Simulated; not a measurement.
Take HgTe in the zinc blende structure (space group F-43m, No. 216; a = 6.510 Å) as the base.

Perturbation: full substitution Hg → Cd; the structure is relaxed again.

Levels (PAW): PBEsol (420 eV, without spin-orbit coupling); PBEsol+SOC (420 eV, with spin-orbit coupling).

The geometry is relaxed with PBEsol.

- PBEsol band gap: 0.65 eV
- PBEsol width of the top valence band: 2.21 eV
- PBEsol gap character: direct at Γ

With PBEsol+SOC at the same geometry, the band gap falls by 0.27 eV (0.65 eV → 0.38 eV); the width of the top valence band goes up by 0.21 eV to 2.42 eV; the gap character stays direct at Γ. The threefold valence maximum splits by Δso ≈ 0.87 eV.

Single points use the geometry relaxed with PBEsol. The spin-orbit shifts are approximate. With Te present, leaving out spin-orbit coupling can change the band edges. Whether these cells are dynamically stable was not tested. The runs without spin-orbit coupling are not spin-polarised. The gaps given are those of CdTe, and PBEsol underestimates them. HgTe itself is a zero-gap semimetal with inverted bands.
